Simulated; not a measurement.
Gaps of 5 crystals under hydrostatic pressure

Cells relaxed with PBEsol to the stress (compression positive), bands by PBEsol, rigid bands (plane waves, PAW, scalar-relativistic). The ln V is that of the volume.

```
Crystal                  gap unloaded (eV)  tension (GPa)  ln V (%)  gap (eV)  compression (GPa)  ln V (%)  gap (eV)
-----------------------  -----------------  -------------  --------  --------  -----------------  --------  --------
zincblende CuCl (F-43m)              0.556          -2.00      3.50     0.486               5.00     -6.72     0.705
zincblende AlP (F-43m)               1.453          -2.00      2.41     1.497               5.00     -5.18     1.348
rocksalt MgS (Fm-3m)                 2.728          -2.00      2.71     2.675               5.00     -5.70     2.839
zincblende BeS (F-43m)               2.909          -2.00      2.15     2.956               5.00     -4.70     2.797
Al₂O₃ (R-3c)                         6.031          -2.00      0.84     5.931               5.00     -1.99     6.269
```

Problem. Work out the change of the gap per unit ln V on each side. Which crystal answers most strongly to tension, and does the size follow the gap?

Solution. 
| Crystal | tension (eV) | compression (eV) |
|---|---|---|
| CuCl (F-43m) | -2.0 | -2.2 |
| AlP (F-43m) | 1.8 | 2.0 |
| MgS (Fm-3m) | -2.0 | -1.9 |
| BeS (F-43m) | 2.2 | 2.4 |
| Al2O3 (R-3c) | -12 | -12 |

Strongest under tension, with those that 0.01 eV in the gaps can't tell from it: Al$_{2}$O$_{3}$ (R-3c). The size doesn't follow the gap steadily: the other four crystals all lie near 2 eV, too close for 0.01 eV in the gaps to rank them, though their unloaded gaps run from 0.556 to 2.909 eV. In no crystal do the two values differ in sign, which would mark a turning point of the gap near zero load.

Gaps are resolved to about 0.01 eV, and the values are means up to the load shown; the lowest valley can differ between crystals and loads. Every relaxation keeps its starting phase, so transitions and fracture can't show.
